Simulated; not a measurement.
Structure of amorphous Zr20O42Ti (periodic cell):

```
TiZr20O42
1.0
    9.70595    -0.43586     0.13261
   -0.43586     9.42155     0.03019
    0.13261     0.03019     8.88318
Zr O Ti
20 42 1
Direct
  0.14135   0.56401   0.83338
  0.81520   0.94855   0.35814
  0.91608   0.85908   0.98652
  0.26411   0.90622   0.90943
  0.56767   0.77671   0.14171
  0.77516   0.55967   0.26291
  0.44370   0.48627   0.36340
  0.60540   0.00946   0.80504
  0.87478   0.25831   0.92940
  0.59851   0.43377   0.93934
  0.74956   0.31316   0.56312
  0.18648   0.65565   0.19626
  0.36220   0.20675   0.70424
  0.14214   0.29019   0.45544
  0.01183   0.59371   0.52460
  0.69392   0.71096   0.64220
  0.26271   0.30720   0.06196
  0.16971   0.97487   0.31633
  0.37880   0.80701   0.54982
  0.63045   0.19912   0.20684
  0.35762   0.31706   0.50459
  0.96912   0.89469   0.21931
  0.09073   0.72479   0.99437
  0.98275   0.58723   0.27261
  0.38884   0.99287   0.73018
  0.40120   0.70431   0.28495
  0.60932   0.61057   0.82570
  0.70063   0.74703   0.34810
  0.48512   0.87800   0.96337
  0.58319   0.87907   0.60326
  0.77108   0.36950   0.10719
  0.15154   0.16886   0.65148
  0.87429   0.86000   0.55889
  0.06426   0.93548   0.80984
  0.56782   0.54834   0.15299
  0.97128   0.63516   0.74074
  0.89481   0.07255   0.02066
  0.26496   0.12676   0.93713
  0.76128   0.38677   0.79223
  0.17967   0.18508   0.24487
  0.77378   0.70987   0.07778
  0.06877   0.35936   0.93642
  0.63468   0.38286   0.37447
  0.01337   0.07005   0.44625
  0.16133   0.48532   0.61832
  0.85160   0.14716   0.71331
  0.23381   0.45763   0.30181
  0.25452   0.87917   0.14167
  0.45275   0.29128   0.16544
  0.57616   0.19304   0.66264
  0.95451   0.36515   0.48325
  0.75876   0.87414   0.82712
  0.33543   0.98519   0.44027
  0.49179   0.61663   0.53870
  0.64029   0.97656   0.21194
  0.27682   0.73874   0.74890
  0.79053   0.55412   0.51700
  0.40952   0.35983   0.86261
  0.26844   0.53792   0.02608
  0.16151   0.75165   0.43024
  0.63816   0.17135   0.96821
  0.75172   0.15206   0.39500
  0.98257   0.02582   0.65656
```

Methods: PBE, scalar-relativistic without spin-orbit coupling; r2SCAN, scalar-relativistic without spin-orbit coupling; HSE06, scalar-relativistic without spin-orbit coupling. Neutral PBE cell, which sets geometry, pressure and energy: sampling: a 2×2×2 Γ-centred mesh; Fermi-Dirac width 0.02 eV; no spin polarisation. Exact exchange is cut at the faces of this 9 Å cell, which leaves hybrid gaps a finite-size error.

The cell was made by melting and quenching with the CHGNet potential and then relaxed with DFT. O atoms were pushed apart during the dynamics, to hinder bonds among them. The hot cell started wider than the set density and was brought back towards it in steps. It is the lowest in DFT energy of 2 quenches. It is a model cell: composition and starting density were chosen by hand, and all elements were melted together. No dispersion term was used. The quench was far faster than any real one, so the model tends to hold more defects than a real film. Values belong to this one cell and scatter from quench to quench. The volume was held where the preparation left it and the shape relaxed.

**Question.** Give the pressure, the energy against reference phases and the spacing of the highest filled and lowest empty levels.

**Answer.** 
Pressure on a 2×2×2 Γ-centred mesh: -1.65 GPa
Largest force and stress component on that mesh (the relaxation ran on the zone centre alone): 0.07 eV/Å and 1.7 GPa
Energy relative to monoclinic ZrO2 + anatase TiO2 (lowest mix at this level among the phases computed, not always the ambient ones): 157 meV/atom
Gap between localised states on a 2×2×2 Γ-centred mesh (PBE): 3.15 eV
Gap between localised states at the zone centre (PBE): 3.17 eV
Gap between localised states at the zone centre (r2SCAN): 3.55 eV
Gap between localised states at the zone centre (HSE06): 4.74 eV
Distance between the nearest levels spread over more than a fifth of the atoms or a third of the atoms of their main element (six at least) (PBE, zone centre): 3.64 eV

**Question.** At PBE and the zone centre, how localised are the states just below and above the Fermi level (participation number: the atoms over which a state spreads)?

**Answer.** The highest filled state is spread over 8.7 atoms' worth, largest on O54, with weights by element (charge in smoothed Voronoi cells) O 0.95, Zr 0.05, Ti 0.00. The lowest empty state is spread over 3.1 atoms' worth, largest on Ti63, with weights by element (charge in smoothed Voronoi cells) Ti 0.56, O 0.26, Zr 0.18.

At PBE the levels at both edges of the gap are localised (band-tail or defect states), and the nearest spread-out levels lie 3.6 eV apart at the zone centre.

Cut-offs for bonds: Zr-Zr 3.41 Å, Zr-O 2.80 Å, Zr-Ti 3.27 Å, O-O 1.58 Å, O-Ti 2.49 Å, Ti-Ti 3.12 Å. Two cations that share two anions don't count as bonded, nor two that share one unless they lie closer than Zr-Zr 3.32 Å, Zr-Ti 3.18 Å, Ti-Ti 3.04 Å.

Added carriers, by the program with PBE, scalar-relativistic without spin-orbit coupling on the zone centre alone. Charged cells keep the cell fixed and stand in a uniform background, with no image correction, at a width of 0.01 eV; where the count is odd the moment is locked at 1 μB, unless the neutral cell bore moments. Each starts from the undistorted neutral geometry alone. PBE's self-interaction favours spread-out carriers, so it can miss traps that a hybrid finds.

**Question.** What happens at PBE when the cell takes an extra electron and the atoms relax?

**Answer.** Relaxation lowers the charged cell by 0.30 eV. The largest moves are O33 0.30 Å, Zr15 0.11 Å, O52 0.11 Å, O36 0.09 Å. The level that holds the added charge spreads over 3.7 atoms' worth, most on Ti63 (weight 0.51): a localised (trapped) carrier, which neighbours of that atom can share. Bonds formed: Zr15-O33. Made neutral again at that geometry, the cell lies +0.50 eV from the neutral start.

**Question.** What happens at PBE when the cell takes a hole and the atoms relax?

**Answer.** Relaxation lowers the charged cell by 0.19 eV. The largest moves are O27 0.14 Å, O54 0.14 Å, O41 0.12 Å, Zr16 0.11 Å. The level that was emptied spreads over 5.2 atoms' worth, most on O41 (weight 0.31): a localised (trapped) carrier, which neighbours of that atom can share. Bonds broken: Zr16-O28. Made neutral again at that geometry, the cell lies +0.48 eV from the neutral start.
